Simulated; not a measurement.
Given:

```yaml
crystal:
  lattice:
    - [5.77022, 0.00000, 0.00000]
    - [0.00000, 5.77022, 0.00000]
    - [0.00000, 0.00000, 5.70098]
  atoms:
    - { symbol: Cs, position: [0.00000, 0.00000, 0.00000] }
    - { symbol: Pb, position: [0.50000, 0.50000, 0.50000] }
    - { symbol: Br, position: [0.50000, 0.00000, 0.50000] }
    - { symbol: Br, position: [0.00000, 0.50000, 0.50000] }
    - { symbol: Br, position: [0.50000, 0.50000, 0.00000] }
```

No spin polarisation.

Method: LDA, PAW, 420 eV (scalar-relativistic without spin-orbit coupling). Settings: 6×6×6 k-points, 0.05 eV Fermi–Dirac smearing.

### Question
Estimate the stress (xx, yy, zz, yz, xz, xy; compression positive).

### Answer
(0.09, 0.09, 0.80, 0.00, 0.00, 0.00) GPa.

### Question
What is the computed hole mass?

### Answer
0.096 mₑ along z, 0.10 mₑ across (at A, k = (½, ½, ½), of the tetragonal cell).

With Pb present, leaving out spin-orbit coupling can change the band edges. The levels and masses belong to the bands next to the band gap. The cells carry an imposed strain or load. Masses are band curvatures over ±0.01 Å⁻¹ around the edge. Whether these cells are dynamically stable was not tested. The cell was made from CsPbBr₃ in the cubic perovskite structure (space group Pm-3m, No. 221) by this change: uniaxial strain ε_zz = −1.20 %. Many cubic perovskites are stable only at high temperature; tilts and polar distortions were not tested. This is not the structure that CsPbBr3 has at room temperature and ambient pressure.
